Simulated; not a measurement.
Start of a relaxation of fcc Cu (1 1 0) on cubic ZrO2 (1 1 0) (film strained to the substrate, faces as cut), prepared with a machine-learned potential:

```
CELL_PARAMETERS angstrom
      3.61756     0.00000     0.01008
      3.61756     5.11601     0.03147
     -2.63725    -2.01730    26.60721
ATOMIC_POSITIONS crystal
  O  0.60947 0.23076 0.10234
  O  0.03723 0.25317 0.03321
  O  0.54737 0.74266 0.03620
  O  0.10641 0.73591 0.10686
  O  0.64196 0.29508 0.24058
  O  0.03242 0.35553 0.17113
  O  0.53084 0.85925 0.17448
  O  0.14316 0.79725 0.24553
  O  0.69489 0.33942 0.37739
  O  0.08037 0.40598 0.31016
  O  0.58002 0.90877 0.31410
  O  0.19510 0.84349 0.38565
  O  0.65750 0.47753 0.52299
  O  0.10722 0.47822 0.45121
  O  0.60673 0.98010 0.45308
  O  0.13986 0.99509 0.52306
  Zr 0.32931 0.01029 0.10161
  Zr 0.31640 0.48528 0.04357
  Zr 0.35116 0.08824 0.24402
  Zr 0.33071 0.56268 0.17896
  Zr 0.39169 0.14547 0.38094
  Zr 0.37100 0.62033 0.31720
  Zr 0.38382 0.24761 0.51476
  Zr 0.37033 0.72385 0.46287
  Cu 0.50047 0.58586 0.67117
  Cu 0.00107 0.08505 0.67089
  Cu 0.73647 0.81997 0.62601
  Cu 0.23424 0.32006 0.62677
  Cu 0.03170 0.12079 0.76751
  Cu 0.53205 0.62075 0.76774
  Cu 0.26785 0.35222 0.72011
  Cu 0.76750 0.85205 0.71963
  Cu 0.55502 0.66360 0.86419
  Cu 0.05442 0.16421 0.86389
  Cu 0.79343 0.89160 0.81510
  Cu 0.29350 0.39196 0.81559
  Cu 0.08443 0.20230 0.95625
  Cu 0.58139 0.70758 0.95751
  Cu 0.31458 0.43705 0.91168
  Cu 0.81575 0.93488 0.91062
```

Computed with PBE (plane waves to 420 eV, PAW). Scalar-relativistic, without spin–orbit coupling; the runs are not spin-polarised. Its k-point mesh 9×5×1, Fermi–Dirac width 0.05 eV.

Held fixed: cell quantities a, b, gamma; free forces relaxed under 0.04 eV/Å.

What does it relax into, and how much energy is released?

The energy falls by 1.062 eV, and the end has space group P1.

```
CELL_PARAMETERS angstrom
      3.61708     0.00124    -0.05993
      3.61803     5.11481     0.09929
     -3.15048    -1.29691    25.87719
ATOMIC_POSITIONS crystal
  O  0.68270 0.18355 0.10333
  O  0.07314 0.22383 0.03336
  O  0.58713 0.71098 0.03439
  O  0.18074 0.68850 0.10611
  O  0.76010 0.24957 0.24783
  O  0.11048 0.33141 0.17945
  O  0.61046 0.82784 0.17579
  O  0.25792 0.75274 0.24875
  O  0.85160 0.29669 0.38758
  O  0.20225 0.37835 0.31925
  O  0.70516 0.87490 0.31864
  O  0.35210 0.80071 0.39182
  O  0.87865 0.41608 0.53478
  O  0.26992 0.45553 0.46483
  O  0.77209 0.95000 0.46162
  O  0.36395 0.92939 0.53350
  Zr 0.39929 0.96118 0.09755
  Zr 0.35635 0.44820 0.04138
  Zr 0.45782 0.04766 0.24359
  Zr 0.41615 0.52871 0.18247
  Zr 0.54498 0.10028 0.38458
  Zr 0.50447 0.58065 0.32380
  Zr 0.59591 0.19117 0.52647
  Zr 0.55398 0.67741 0.47066
  Cu 0.24092 0.68342 0.66046
  Cu 0.73926 0.18247 0.65829
  Cu 0.45082 0.92574 0.61252
  Cu 0.94673 0.43121 0.61383
  Cu 0.83005 0.19295 0.75945
  Cu 0.33084 0.69279 0.76024
  Cu 0.03535 0.43773 0.70958
  Cu 0.53466 0.93786 0.70893
  Cu 0.41934 0.70294 0.85920
  Cu 0.91856 0.20316 0.85855
  Cu 0.62332 0.94794 0.80788
  Cu 0.12420 0.44773 0.80868
  Cu 0.00730 0.20945 0.95433
  Cu 0.50290 0.71517 0.95557
  Cu 0.21451 0.45838 0.90985
  Cu 0.71277 0.95763 0.90767
```
